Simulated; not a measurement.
Consider ZrS2 in the CdI2 type structure (space group P-3m1, No. 164; layered, stacked along the Cartesian z axis).

```yaml
crystal:
  lattice:
    - [3.57808, 0.00000, 0.00000]
    - [-1.78904, 3.09871, 0.00000]
    - [0.00000, 0.00000, 5.54013]
  atoms:
    - { symbol: Zr, position: [0.00000, 0.00000, 0.00000] }
    - { symbol: S, position: [0.33333, 0.66667, 0.26473] }
    - { symbol: S, position: [0.66667, 0.33333, 0.73527] }
```

Cartesian axes are those of the cell as printed.

The values are results of PBEsol-D3(BJ) (PAW; 420 eV plane waves; scalar-relativistic without spin-orbit coupling), not measurements.

The change: uniaxial strain ε_xx = −2.00 %, all other strain components held at zero; the atoms relax in the strained cell.

Q: Estimate the effect on the stress.

A: The stress (xx, yy, zz, yz, xz, xy; compression positive) is (3.06, 0.57, 0.25, -0.10, 0.00, 0.00) GPa.

Q: Predict the new energy relative to the base.

A: The energy goes up by 3.8 meV/atom.

No phonon test of stability was made.
